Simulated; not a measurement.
Consider this model of liquid or glassy (it is in mid-quench) Si24O47F2. The frame is taken from the quench, at a set temperature of 2537 K (mean kinetic temperature of the ramp that ends there 2848 K), run with the CHGNet potential and a short-range wall. O and F atoms were pushed apart under 1.9 Å during the dynamics, to hinder bonds among them. The volume is set by the preparation, not predicted. It is a model cell: composition and starting density were chosen by hand, and all elements were melted together. The stretch lasted under a few ps.

```
F2O47Si24
1.0
   10.32905     0.00000     0.00000
    0.00000    10.32905     0.00000
    0.00000     0.00000    10.32905
Si O F
24 47 2
Cartesian
  7.59146   3.26330   7.65571
  5.62367   6.77043   7.23783
  5.73026   1.72930   3.78893
  4.54470   9.89330   9.72892
  1.44708   8.02489   4.49902
  4.95366   3.52731   6.33599
  9.94094   1.76558   0.74318
  4.87315   7.00981  10.03094
  8.62137   0.09982   7.54997
  1.56000   5.72353   4.06569
  3.39157   1.92154   1.43725
  9.61225   5.20510   6.14994
  0.98557  10.29688   6.02642
  1.18242   0.73544   3.25456
  5.54921   8.78244   4.77778
  3.28690   1.34956   7.33890
  7.97552   6.88796   1.14544
  1.57168   0.83710   9.16366
  7.66658   9.77328  10.10648
  6.60867   4.23397   2.82710
  7.79150   6.52657   3.99620
  8.39036   7.56136   6.88164
  8.51558   4.39756   0.35332
  3.52237   4.68841   1.67988
  5.05295   6.41962   8.63361
  9.49255   3.14647   0.66031
  8.30620   9.12338   6.20725
  1.03612   8.64960   5.84299
  6.37252   6.62520   0.50018
  6.05703   9.98915  10.29065
  8.31732   9.51217   8.77405
  8.56200   6.81141   2.70840
  2.90342   0.46469   6.13305
  3.99133   5.87734   0.64354
  0.70025   0.94673   4.73300
  6.08476   3.26317   7.49311
  3.64970   0.52642   0.54501
  8.71974   6.53605   5.47055
  9.77680   6.64707   7.62583
  1.33648   0.25629   7.71649
  7.14690   7.07847   7.77768
  4.81853   1.92072   2.42360
  3.95829   8.34437   9.82041
  1.78213   9.38998   3.44213
  0.79044   7.03805   3.20956
  5.75987  10.32402   4.21296
  8.09780   8.45179   0.72599
  2.58917   1.89194   8.71125
  5.42287   2.58092   4.98232
  3.27551   3.55995   0.74782
  6.96649   2.67072   3.06606
  0.59021   4.98330   5.24549
 10.26439   1.19870   2.23862
  8.40649   4.22975   6.38849
  9.19725   5.91230   0.44426
  7.80785   1.55808   7.50111
  4.85832   4.60318   2.78602
  3.68707   3.08540   7.09154
  8.08382   3.88592   9.08073
  8.21744   1.00532   0.41992
  7.41718   5.08136   3.92910
  5.38029   5.45550   6.01335
  6.79234   7.63719   4.54622
  7.46021   4.47662   1.52528
  4.53526   0.25305   8.21410
  9.75534   0.51439   6.58712
  5.09096   7.90811   6.12354
  2.10143   6.74520   5.25560
  0.86040   1.78836  10.21740
  2.34743   1.50096   2.42574
  2.30787   4.88080   2.79107
  1.55492   9.79398   9.87136
  4.57616   8.55505   3.50566
```

The numbers are results of PBE, scalar-relativistic without spin-orbit coupling (plane waves to 420 eV, PAW), not measurements. Sampling: the zone centre alone; Fermi-Dirac width 0.1 eV; no spin polarisation.

**Question.** What static pressure (without the ions' kinetic part) does the frame have on this sampling and cutoff?

**Answer.** 1.78 GPa

**Question.** Predict the force on each atom.

**Answer.** 
```csv
atom,Fx,Fy,Fz
Si1,4.94,-1.54,0.58
Si2,-0.16,-1.77,-6.02
Si3,0.95,-3.78,-5.97
Si4,-1.27,2.91,0.25
Si5,0.49,1.81,-6.29
Si6,4.50,3.46,-1.90
Si7,-5.00,-7.91,4.01
Si8,-0.60,-2.65,6.75
Si9,-1.66,1.80,-5.98
Si10,-0.65,0.45,-2.13
Si11,6.48,-0.11,-2.07
Si12,0.55,4.62,2.12
Si13,0.27,2.11,3.76
Si14,0.16,-3.17,-2.43
Si15,0.72,-1.53,-1.67
Si16,2.57,0.47,3.05
Si17,-0.04,1.04,-2.03
Si18,-1.31,-1.65,-0.14
Si19,-1.15,2.71,9.18
Si20,-4.00,-1.83,0.44
Si21,-0.29,4.86,4.16
Si22,3.72,-0.02,-0.49
Si23,1.48,-0.96,-3.22
Si24,4.09,6.98,4.38
O25,-1.56,-1.81,-2.00
O26,-2.32,8.72,0.60
O27,-0.89,-2.07,3.31
O28,-1.99,3.51,2.74
O29,0.65,1.16,0.34
O30,0.82,-0.88,-0.61
O31,1.96,-1.76,-3.10
O32,0.39,1.54,-3.51
O33,-0.80,-0.57,-3.50
O34,-0.51,1.60,-0.53
O35,0.24,1.19,0.49
O36,-3.33,0.87,-0.87
O37,0.59,0.46,-1.52
O38,0.13,0.00,-1.37
O39,-2.02,-0.87,-3.08
O40,-1.26,-1.41,-1.08
O41,-0.42,0.13,-0.94
O42,-1.86,-0.57,-0.43
O43,1.26,0.94,0.46
O44,-0.90,0.55,0.51
O45,1.06,-1.10,2.89
O46,1.31,2.71,1.15
O47,0.32,1.38,-0.58
O48,2.95,2.63,-0.27
O49,-2.49,3.95,6.50
O50,-1.20,-8.68,-2.30
O51,-0.03,-1.54,1.61
O52,-0.80,-1.90,-0.89
O53,0.24,-0.92,0.88
O54,-0.84,-3.03,2.11
O55,-2.01,-0.51,-0.47
O56,0.20,0.64,1.13
O57,2.51,-0.33,-0.68
O58,-2.34,-2.30,-0.81
O59,-0.11,0.80,0.90
O60,2.53,-2.23,-1.28
O61,-2.35,-4.75,0.58
O62,-0.77,-2.15,2.61
O63,-0.69,1.56,-1.30
O64,-0.68,0.77,-1.63
O65,-1.31,0.62,-0.07
O66,2.68,0.47,-0.81
O67,-0.60,1.96,1.35
O68,3.06,-1.26,-1.18
O69,1.81,-0.45,-2.00
O70,-3.51,-0.37,3.75
O71,-1.19,0.69,2.14
F72,-0.03,-2.19,1.77
F73,-0.72,-1.51,0.67
```
(forces in eV/Å)
